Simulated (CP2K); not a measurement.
Input and output of a self-consistent single point for Li₂S (Fm-3m, 3 atoms in the cell) (CP2K).

Computed with PBE, GPW, DZVP-MOLOPT-PBE-GTH basis, GTH-PBE potentials (POTENTIAL_UZH) (CP2K 2026.2).

The change in words: lattice scaled by 0.98. Reference geometry:
```xyz
3
Lattice="4.0095 0.0000 0.0000 2.0048 3.4724 0.0000 2.0048 1.1575 3.2738" Properties=species:S:1:pos:R:3 pbc="T T T"
Li     6.0143     3.4724     2.4553
Li     2.0048     1.1575     0.8184
S      0.0000     0.0000     0.0000
```

Reference input (self-consistent single point, DFT PBE, GPW, DZVP-MOLOPT-PBE-GTH basis, GTH-PBE potentials (POTENTIAL_UZH)): CUTOFF = 400 Ry; REL_CUTOFF = 50 Ry; SMEAR/METHOD = FERMI_DIRAC; ELECTRONIC_TEMPERATURE = 232.09 K; KPOINTS/SCHEME = MONKHORST-PACK 7 7 7; XC_FUNCTIONAL = PBE; Li/BASIS_SET = DZVP-MOLOPT-PBE-GTH-q3; Li/POTENTIAL = GTH-PBE-q3; S/BASIS_SET = DZVP-MOLOPT-PBE-GTH-q6; S/POTENTIAL = GTH-PBE-q6; METHOD = GPW; EPS_DEFAULT = 1e-10. This run's input differs from it in these lines:

```diff
@@ -63,5 +63,5 @@
     &CELL
-      A 4.00953600 0.00000000 0.00000000
-      B 2.00476800 3.47236000 0.00000000
-      C 2.00476800 1.15745300 3.27377200
+      A 3.92934600 0.00000000 0.00000000
+      B 1.96467300 3.40291300 0.00000000
+      C 1.96467300 1.13430400 3.20829700
       PERIODIC XYZ
```

Output, abridged:

```
 SCF WAVEFUNCTION OPTIMIZATION

  Step     Update method      Time    Convergence         Total energy    Change
     1 NoMix/Diag. 0.40E+00      -     0.63855191       -25.5295665620 -2.55E+01
     2 Broy./Diag. 0.40E+00      -     0.06199654       -24.8865690918  6.43E-01
     3 Broy./Diag. 0.40E+00      -     0.08101026       -25.1450726846 -2.59E-01
     4 Broy./Diag. 0.40E+00      -     0.00568371       -25.3016721558 -1.57E-01
     5 Broy./Diag. 0.40E+00      -     0.00148478       -25.2951605354  6.51E-03
     6 Broy./Diag. 0.40E+00      -     0.00062793       -25.2995515503 -4.39E-03
     7 Broy./Diag. 0.40E+00      -     0.00027364       -25.3002579206 -7.06E-04
     8 Broy./Diag. 0.40E+00      -     0.00014018       -25.3005117307 -2.54E-04
     9 Broy./Diag. 0.40E+00      -     0.00001086       -25.3007155273 -2.04E-04
    10 Broy./Diag. 0.40E+00      -     0.00000481       -25.3007326114 -1.71E-05
    11 Broy./Diag. 0.40E+00      -     0.00000044       -25.3007210302  1.16E-05
  *** SCF run converged in    11 steps ***

  Overlap energy of the core charge distribution:               0.00000000000014
  Self energy of the core charge distribution:                -36.87523840731839
  Core Hamiltonian energy:                                      6.25659356049230
  Hartree energy:                                              11.37457505320065
  Exchange-correlation energy:                                 -6.05665123659459
  Electronic entropic energy:                                  -0.00000000000000
  Fermi energy:                                                 0.14643857787904

  Total energy:                                               -25.30072103021989
  Total energy (extrapolated to T->0):                        -25.30072103021989

                     Mulliken Population Analysis

   [... lines left out ...]

 STRESS| Analytical stress tensor [bar]
 STRESS|                        x                   y                   z
 STRESS|      x        4.65199422942E+04   3.89829061441E+01   2.75650623445E+01
 STRESS|      y        3.89829061441E+01   4.64748222253E+04   1.57530539752E+01
 STRESS|      z        2.75650623445E+01   1.57530539752E+01   4.64637688175E+04
 STRESS| 1/3 Trace                                             4.64861777790E+04
```

The run converged in 11 iterations. Against the reference run the free energy rises by 17.0 meV/atom, the pressure goes from 1.61 to 4.65 GPa and the gap on the mesh goes from 3.848 to 3.804 eV.

The starting cell comes from a database of computed structures (which also holds hypothetical and non-ambient phases and stackings), without a prior relaxation at this level. For this run, on top of that: lattice scaled by 0.98. Values carry the incompleteness of an atom-centred basis. With a pressure of about 5 GPa the cell is away from its equilibrium volume at this level.
